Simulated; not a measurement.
Band-edge transport in semiconductors and insulators: PbTe (Fm-3m) under several functionals (unnamed code without spin-orbit coupling). The PBE cell:

```
PbTe
1.0
    0.00000     3.28499     3.28499
    3.28499     0.00000     3.28499
    3.28499     3.28499     0.00000
Te Pb
1 1
Direct
  0.00000   0.00000   0.00000
  0.50000   0.50000   0.50000
```

```csv
Functional,cell relaxed with,volume (Å³/atom),band gap,electron conductivity mass,hole conductivity mass,"Seebeck coefficient, n-type 1e19 cm⁻³"
PBE,PBE,35.45,0.84 eV,0.169 mₑ,0.176 mₑ,-204 μV/K
PBEsol,PBEsol,33.44,0.65 eV,0.155 mₑ,0.134 mₑ,-195 μV/K
r2SCAN,PBEsol,33.44,1.01 eV,0.190 mₑ,0.132 mₑ,-223 μV/K
HSE06,PBEsol,33.44,1.10 eV,0.172 mₑ,0.129 mₑ,-207 μV/K
```

For the band gap, PBE gives 0.84 eV and HSE06 1.10 eV: PBE lies 24 % below.

The PBE and HSE06 rows stand on cells whose volumes differ by 6.0 %, so the difference holds the effect of the cell as well as that of the functional.

Masses are for dilute carriers at 300 K, harmonic means over directions unless an axis is named. Seebeck coefficients are for the stated density at 300 K, with one relaxation time for all states and whether or not that doping can be reached. Spin-orbit coupling is left out; without it the gap and masses of crystals with these elements can be far off.
